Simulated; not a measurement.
C interstitial in diamond (start: void with 4C nearest; 216-site cell, 2×2×2 shifted sampling). Level of theory: PBE, PAW (plane waves to 420 eV). Total energies of the localised charge states, counted from that of charge +1, and their image corrections (point charge with alignment); the host's valence-band maximum lies at 13.244 eV on the cells' energy zero and its gap is 4.13 eV.

```
charge                 moment (μB)  E − E(first) (eV)  correction (eV)
------  --------------------------  -----------------  ---------------
+1                             1.0              0.000            0.374
0       0 in all, 0.25 on one atom             14.379            0.000
−1                             1.0             30.680            0.228
```

**Question.** Derive the transition levels above the valence-band maximum and say which of them are thermodynamic.

**Answer.** A level is the Fermi energy at which two charges have equal formation energy: ε(q/q′) = [E(q′) + corr(q′) − E(q) − corr(q)] / (q − q′) − E_VBM.
ε(+1/0) = [(14.379 + 0.000) − (0.000 + 0.374)] / 1 − 13.244 = 0.76 eV
ε(0/−1) = [(30.680 + 0.228) − (14.379 + 0.000)] / 1 − 13.244 = 3.29 eV
Thermodynamic levels at least 0.1 eV inside the gap: (+1/0) at 0.76 eV; (0/−1) at 3.29 eV. They hold to tenths of an eV in this cell. Charges with a result: +2, +1, 0, −1. Others weren't obtained, and one of them could lie lower, also by skipping a charge. Charge +2 has its level within 0.1 eV of a band edge or past it. The geometries come from one start.
